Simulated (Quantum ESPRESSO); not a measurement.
Input and output of a self-consistent single point for KBr (Fm-3m, 2 atoms in the cell) (Quantum ESPRESSO)

Level of theory: PBE, PSlibrary PAW (PBE) pseudopotentials (plane waves; Quantum ESPRESSO 7.5).

Input as run:

```fortran
&control
 calculation = 'scf'
 prefix = 'kbr'
 outdir = './out'
 pseudo_dir = './'
 tprnfor = .true.
 tstress = .true.
/
&system
 ibrav = 0
 nat = 2
 ntyp = 2
 ecutwfc = 55
 ecutrho = 385
 occupations = 'smearing'
 smearing = 'gaussian'
 degauss = 0.000734986
/
&electrons
 conv_thr = 1.0d-10
 mixing_beta = 0.7
/
ATOMIC_SPECIES
K     39.0983  K.pbe-spn-kjpaw_psl.1.0.0.UPF
Br    79.9040  Br.pbe-n-kjpaw_psl.1.0.0.UPF
ATOMIC_POSITIONS angstrom
K     0.00000000    0.00000000    0.00000000
Br    3.31628400    3.31628400    3.31628400
K_POINTS automatic
5 5 5  0 0 0
CELL_PARAMETERS bohr
   0.00000000     6.26686851     6.26686851
   6.26686851     0.00000000     6.26686851
   6.26686851     6.26686851     0.00000000
```

Log, with long lists cut:

```
     file K.pbe-spn-kjpaw_psl.1.0.0.UPF: wavefunction(s)  3S renormalized
     file Br.pbe-n-kjpaw_psl.1.0.0.UPF: wavefunction(s)  4S 4P renormalized
     Message from routine setup:
     using ibrav=0 with symmetry is DISCOURAGED, use correct ibrav instead
     G-vector sticks info
     --------------------
     sticks:   dense  smooth     PW     G-vecs:    dense   smooth      PW
     Sum        2077    1189    349                62847    27221    4279

     bravais-lattice index     =            0
     lattice parameter (alat)  =       8.8627  a.u.
     unit-cell volume          =     492.2455 (a.u.)^3
     number of atoms/cell      =            2
     number of atomic types    =            2
     number of electrons       =        16.00
     number of Kohn-Sham states=           12
     kinetic-energy cutoff     =      55.0000  Ry
     charge density cutoff     =     385.0000  Ry
     scf convergence threshold =      1.0E-10
     mixing beta               =       0.7000
     number of iterations used =            8  plain     mixing
     Exchange-correlation= SLA  PW   PBX  PBC
                           (   1   4   3   4   0   0   0)

     crystal axes: (cart. coord. in units of alat)
               a(1) = (   0.000000   0.707107   0.707107 )
               a(2) = (   0.707107   0.000000   0.707107 )
               a(3) = (   0.707107   0.707107   0.000000 )

     reciprocal axes: (cart. coord. in units 2 pi/alat)
               b(1) = ( -0.707107  0.707107  0.707107 )
               b(2) = (  0.707107 -0.707107  0.707107 )
               b(3) = (  0.707107  0.707107 -0.707107 )

     ./K.pbe-spn-kjpaw_psl.1.0.0.UPF
     Pseudo is Projector augmented-wave + core cor, Zval =  9.0
     Shape of augmentation charge: PSQ
     Using radial grid of 1165 points,  6 beta functions with:
     Q(r) pseudized with 0 coefficients

     ./Br.pbe-n-kjpaw_psl.1.0.0.UPF
     Pseudo is Projector augmented-wave + core cor, Zval =  7.0
     Shape of augmentation charge: PSQ
     Using radial grid of 1213 points,  4 beta functions with:
     Q(r) pseudized with 0 coefficients

     atomic species   valence    mass     pseudopotential
     K                 9.00    39.09830     K ( 1.00)
     Br                7.00    79.90400     Br( 1.00)

     48 Sym. Ops., with inversion, found

   Cartesian axes

     site n.     atom                  positions (alat units)
         1        K      tau(   1) = (   0.0000000   0.0000000   0.0000000  )
         2        Br     tau(   2) = (   0.7071068   0.7071068   0.7071068  )

     number of k points=    10  Gaussian smearing, width (Ry)=  0.0007
                       cart. coord. in units 2pi/alat
        k(    1) = (   0.0000000   0.0000000   0.0000000), wk =   0.0160000
        k(    2) = (   0.1414214   0.1414214  -0.1414214), wk =   0.1280000
        k(    3) = (   0.2828427   0.2828427  -0.2828427), wk =   0.1280000
   [... 7 lines left out ...]

     Dense  grid:    62847 G-vectors     FFT dimensions: (  60,  60,  60)

     Smooth grid:    27221 G-vectors     FFT dimensions: (  45,  45,  45)

     Initial potential from superposition of free atoms

     starting charge      15.9817, renormalised to      16.0000

     Self-consistent Calculation

     iteration #  1     ecut=    55.00 Ry     beta= 0.70
     Davidson diagonalization with overlap
     ethr =  1.00E-02,  avg # of iterations =  6.3

     Threshold (ethr) on eigenvalues was too large:
     Diagonalizing with lowered threshold

     Davidson diagonalization with overlap
     ethr =  3.12E-04,  avg # of iterations =  4.8

     total energy              =    -317.62815136 Ry
     estimated scf accuracy    <       0.04707013 Ry

     iteration #  2     ecut=    55.00 Ry     beta= 0.70
     Davidson diagonalization with overlap
     ethr =  2.94E-04,  avg # of iterations =  2.8

     total energy              =    -317.64115424 Ry
     estimated scf accuracy    <       0.00963447 Ry

     iteration #  3     ecut=    55.00 Ry     beta= 0.70
     Davidson diagonalization with overlap
     ethr =  6.02E-05,  avg # of iterations =  2.3

     total energy              =    -317.64333129 Ry
     estimated scf accuracy    <       0.00021972 Ry

   [... 4 blocks of this kind left out ...]

     iteration #  8     ecut=    55.00 Ry     beta= 0.70
     Davidson diagonalization with overlap
     ethr =  2.80E-11,  avg # of iterations =  3.3

     total energy              =    -317.64337975 Ry
     estimated scf accuracy    <          3.5E-10 Ry

     iteration #  9     ecut=    55.00 Ry     beta= 0.70
     Davidson diagonalization with overlap
     ethr =  2.21E-12,  avg # of iterations =  2.0

     End of self-consistent calculation

          k = 0.0000 0.0000 0.0000 (  3383 PWs)   bands (ev):

   -26.8035 -11.2705 -10.2808 -10.2808 -10.2808   1.0046   1.0046   1.0046
     5.4006   8.6059   8.6059   8.6059

          k = 0.1414 0.1414-0.1414 (  3392 PWs)   bands (ev):

   -26.8017 -11.3384 -10.2827 -10.2827 -10.1900   0.5295   0.8876   0.8876
     6.2799   8.4501   9.0586   9.0587

   [... 8 blocks of this kind left out ...]

     the Fermi energy is     1.2101 ev

!    total energy              =    -317.64337975 Ry
     estimated scf accuracy    <          6.1E-11 Ry
     smearing contrib. (-TS)   =      -0.00000000 Ry
     internal energy E=F+TS    =    -317.64337975 Ry

     The total energy is F=E-TS. E is the sum of the following terms:
     one-electron contribution =     -27.52049307 Ry
     hartree contribution      =      19.51286158 Ry
     xc contribution           =     -20.03258367 Ry
     ewald contribution        =     -58.50915908 Ry
     one-center paw contrib.   =    -231.09400551 Ry

     convergence has been achieved in   9 iterations

     Forces acting on atoms (cartesian axes, Ry/au):

     atom    1 type  1   force =     0.00000000    0.00000000    0.00000000
     atom    2 type  2   force =     0.00000000    0.00000000    0.00000000

     Total force =     0.000000     Total SCF correction =     0.000000

          total   stress  (Ry/bohr**3)                   (kbar)     P=        4.20
   0.00002855   0.00000000   0.00000000            4.20        0.00        0.00
   0.00000000   0.00002855   0.00000000            0.00        4.20        0.00
   0.00000000   0.00000000   0.00002855            0.00        0.00        4.20

   JOB DONE.
```

The run converged in 9 iterations.

The starting cell comes from a database of computed structures (which also holds hypothetical and non-ambient phases and stackings), without a prior relaxation at this level. Its lattice was rescaled by a random factor within 2.5 % of one.

Cost on one core of a shared machine: roughly 30 s.
